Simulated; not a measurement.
Start of a relaxation of (Au,Pt) alloy cell AuPt3 (face-centred cubic start), prepared with a machine-learned potential:

```
CELL_PARAMETERS angstrom
      4.02956     4.02492     4.02956
      4.02956    -4.02492     4.02956
      4.02652    -4.02492    -4.02652
ATOMIC_POSITIONS crystal
  Pt 0.99677 0.74677 0.75000
  Au 0.24961 0.99961 0.75000
  Pt 0.99907 0.50265 0.49642
  Pt 0.49677 0.24677 0.75000
  Au 0.24959 0.75028 0.49931
  Au 0.74961 0.49961 0.75000
  Pt 0.99750 0.25775 0.25000
  Pt 0.50254 0.00554 0.49700
  Pt 0.25124 0.49531 0.25000
  Pt 0.74406 0.25171 0.49234
  Pt 0.50775 0.74750 0.25000
  Au 0.00028 0.99959 0.00069
  Pt 0.25554 0.25254 0.00300
  Pt 0.74531 0.00124 0.25000
  Pt 0.50171 0.49406 0.00766
  Pt 0.75265 0.74907 0.00358
```

All values below come from r2SCAN (plane waves to 500 eV, PAW). No spin–orbit coupling. Its k-point mesh 6×6×6, Fermi–Dirac width 0.05 eV.

Held fixed: nothing of the cell; free forces relaxed under 0.03 eV/Å.

### Question
What does it relax into, and how much energy is released?

### Answer
The energy falls by 0.186 eV, and the end has space group Fmm2, which the start had and the run cannot lower.

```
CELL_PARAMETERS angstrom
      3.99960     3.96426     3.99960
      3.99960    -3.96426     3.99960
      3.99008    -3.96426    -3.99008
ATOMIC_POSITIONS crystal
  Pt 0.99632 0.74632 0.75000
  Au 0.24878 0.99878 0.75000
  Pt 0.99956 0.50169 0.49787
  Pt 0.49632 0.24632 0.75000
  Au 0.25017 0.75042 0.49975
  Au 0.74878 0.49878 0.75000
  Pt 0.99867 0.25828 0.25000
  Pt 0.50117 0.00472 0.49645
  Pt 0.25147 0.49864 0.25000
  Pt 0.74439 0.25062 0.49377
  Pt 0.50828 0.74867 0.25000
  Au 0.00042 0.00017 0.00025
  Pt 0.25472 0.25117 0.00355
  Pt 0.74864 0.00147 0.25000
  Pt 0.50062 0.49439 0.00623
  Pt 0.75169 0.74956 0.00213
```
